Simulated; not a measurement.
Base system: SnTe in the rock salt structure (space group Fm-3m, No. 225).

```yaml
crystal:
  lattice:
    - [0.00000, 3.20458, 3.20458]
    - [3.20458, 0.00000, 3.20458]
    - [3.20458, 3.20458, 0.00000]
  atoms:
    - { symbol: Te, position: [0.00000, 0.00000, 0.00000] }
    - { symbol: Sn, position: [0.50000, 0.50000, 0.50000] }
```

Cartesian axes are those of the cell as printed.

Method: PBE/PAW, no spin-orbit coupling.

Before the change:

The pressure is 0.01 GPa.

It is then changed as follows: uniaxial strain ε_zz = −4.03 %, all other strain components held at zero, atoms relaxed at fixed cell.

Question: What does the calculation give for the pressure and energy relative to the base after the change?

Answer: The pressure (mean of the normal stresses, compression positive) goes up by 2.06 GPa (0.01 GPa → 2.07 GPa); the energy grows by 23 meV/atom.

Whether these cells are dynamically stable was not tested.
